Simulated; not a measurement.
Start of a relaxation of (ZnS)2/(ZnTe)2 zinc blende (001) superlattice on ZnTe:

```
CELL_PARAMETERS angstrom
      4.36992     0.00000     0.00000
      0.00000     4.36992     0.00000
      0.00000     0.00000    11.11900
ATOMIC_POSITIONS crystal
  Zn 0.00000 0.00000 0.00000
  S  0.50000 0.00000 0.11105
  Zn 0.50000 0.50000 0.22210
  S  0.00000 0.50000 0.33315
  Zn 0.00000 0.00000 0.44419
  Te 0.50000 0.00000 0.58315
  Zn 0.50000 0.50000 0.72210
  Te 0.00000 0.50000 0.86105
```

Calculation: PBE (plane waves to 420 eV, PAW). Scalar-relativistic, without spin–orbit coupling. Its k-point mesh 6×6×2, Fermi–Dirac width 0.01 eV.

Held fixed: cell quantities a, b, angles; free forces relaxed under 0.02 eV/Å.

### Question
What does it relax into, and how much energy is released?

### Answer
The energy falls by 0.066 eV, and the end has space group P-4m2, which the start had and the run cannot lower.

```
CELL_PARAMETERS angstrom
      4.36992     0.00000     0.00000
      0.00000     4.36992     0.00000
      0.00000     0.00000    10.70830
ATOMIC_POSITIONS crystal
  Zn 0.00000 0.00000 0.00831
  S  0.50000 0.00000 0.11708
  Zn 0.50000 0.50000 0.22210
  S  0.00000 0.50000 0.32712
  Zn 0.00000 0.00000 0.43589
  Te 0.50000 0.00000 0.57874
  Zn 0.50000 0.50000 0.72210
  Te 0.00000 0.50000 0.86545
```
